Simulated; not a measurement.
A structure of bcc V (0 0 1) on rock-salt MgO (0 0 1) (film strained to the substrate, started from cuts of the bulks and a machine-learned relaxation; slabs Mg8O8 and V8, which can lie off the formulas) off equilibrium:

```yaml
crystal:
  lattice:
    - [3.00777, 0.00000, -0.00512]
    - [0.00000, 3.00777, -0.01017]
    - [0.19897, -0.10164, 31.12551]
  atoms:
    - { symbol: Mg, position: [0.00908, 0.91833, 0.11325] }
    - { symbol: Mg, position: [0.51648, 0.39611, 0.04263] }
    - { symbol: Mg, position: [0.99920, 0.94105, 0.25038] }
    - { symbol: Mg, position: [0.50354, 0.43300, 0.18164] }
    - { symbol: Mg, position: [0.99293, 0.94584, 0.38751] }
    - { symbol: Mg, position: [0.49576, 0.44495, 0.31898] }
    - { symbol: Mg, position: [0.99136, 0.93436, 0.52587] }
    - { symbol: Mg, position: [0.49069, 0.44263, 0.45599] }
    - { symbol: O, position: [0.50892, 0.41864, 0.11406] }
    - { symbol: O, position: [0.01594, 0.89744, 0.04569] }
    - { symbol: O, position: [0.49928, 0.44069, 0.25008] }
    - { symbol: O, position: [0.00363, 0.93265, 0.18187] }
    - { symbol: O, position: [0.49297, 0.44547, 0.38690] }
    - { symbol: O, position: [0.99580, 0.94475, 0.31865] }
    - { symbol: O, position: [0.48969, 0.43448, 0.52283] }
    - { symbol: O, position: [0.99071, 0.94295, 0.45449] }
    - { symbol: V, position: [0.06012, 0.70138, 0.66889] }
    - { symbol: V, position: [0.55827, 0.22080, 0.62069] }
    - { symbol: V, position: [0.05809, 0.68835, 0.76495] }
    - { symbol: V, position: [0.55997, 0.19060, 0.71694] }
    - { symbol: V, position: [0.05305, 0.71162, 0.86117] }
    - { symbol: V, position: [0.55595, 0.19343, 0.81306] }
    - { symbol: V, position: [0.03864, 0.79905, 0.95742] }
    - { symbol: V, position: [0.54799, 0.24811, 0.90928] }
```

Computed with PBE (plane waves to 420 eV, PAW). No spin–orbit coupling; the runs are not spin-polarised. Its k-point mesh 10×10×1, Fermi–Dirac width 0.05 eV.

What forces act on the atoms (eV/Å, in the order given), and what is the pressure?


```csv
atom,Fx,Fy,Fz
Mg1,0.005,-0.020,0.513
Mg2,0.005,-0.029,0.624
Mg3,0.005,-0.025,0.029
Mg4,0.007,-0.035,0.301
Mg5,0.003,-0.023,-0.262
Mg6,0.003,-0.018,-0.064
Mg7,0.023,-0.067,-0.687
Mg8,0.011,-0.021,-0.565
O9,0.011,-0.050,-0.686
O10,0.015,-0.075,-1.244
O11,0.005,-0.021,-0.004
O12,0.005,-0.035,-0.204
O13,0.004,-0.019,0.153
O14,0.004,-0.018,0.016
O15,0.077,-0.081,1.010
O16,0.017,-0.044,0.677
V17,0.012,-0.104,-0.854
V18,-0.152,0.377,0.718
V19,0.010,-0.030,0.259
V20,-0.009,0.046,-0.316
V21,-0.007,0.111,0.251
V22,0.009,0.008,-0.217
V23,-0.079,0.395,-0.314
V24,0.016,-0.223,0.865
```

Pressure: -4.18 GPa.
